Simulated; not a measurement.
Take LiF in the rock salt structure (space group Fm-3m, No. 225; a = 4.068 Å) as the base. Axes: x, y, z lie along the cube axes.

Calculations: PBE (plane waves to 420 eV, PAW, scalar-relativistic without spin-orbit coupling).

Strains are applied to the cell and any free atomic positions relax; under biaxial strain the out-of-plane vector relaxes too.

One change was made to it. Results:

```csv
quantity,base,after
"valence-band top at Γ (three highest levels, from the VBM)",–,"0.00, -0.06, -0.06 eV"
energy relative to the base (free energy F),0 meV/atom,+0.6 meV/atom
band gap,8.83 eV,8.68 eV
```

Name the change that was made.
A. biaxial strain +2.50 %, plane normal [111], relaxed out of plane
B. biaxial strain +0.83 %, plane normal [111], relaxed out of plane
C. biaxial strain +0.42 %, plane normal [111], relaxed out of plane
D. biaxial strain +1.25 %, plane normal [111], relaxed out of plane
E. biaxial strain −1.25 %, plane normal [111], relaxed out of plane

B, biaxial strain +0.83 %, plane normal [111], relaxed out of plane. For comparison, the band gap in the other runs: biaxial strain +2.50 %, plane normal [111], relaxed out of plane gives 8.38 eV; biaxial strain −1.25 %, plane normal [111], relaxed out of plane gives 8.98 eV; biaxial strain +1.25 %, plane normal [111], relaxed out of plane gives 8.60 eV; biaxial strain +0.42 %, plane normal [111], relaxed out of plane gives 8.75 eV.

Stability against distortions was not tested.

The program is a quantum-chemistry and plane-wave code.
